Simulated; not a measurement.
```
AgBr
1.0
   -0.02054     2.89239     2.89239
    2.89239    -0.02054     2.89239
    2.87186     2.87186     0.00000
Br Ag
1 1
Direct
  0.00000   0.00000   0.00000
  0.50000   0.50000   0.50000
```

No spin polarisation.

Method: r2SCAN, no spin-orbit coupling. Settings: 10×10×10 k-points, 0.05 eV Fermi–Dirac smearing.

### Question
Predict the gap character.

### Answer
Indirect, R → Γ.

### Question
Estimate the smallest direct gap.

### Answer
3.17 eV.

### Question
Predict the pressure (mean of the normal stresses, compression positive).

### Answer
0.00 GPa.

The cells carry an imposed strain or load. Whether these cells are dynamically stable was not tested. The cell was made from AgBr in the rock salt structure (space group Fm-3m, No. 225) by this change: tensor shear ε_xy = −0.71 %.
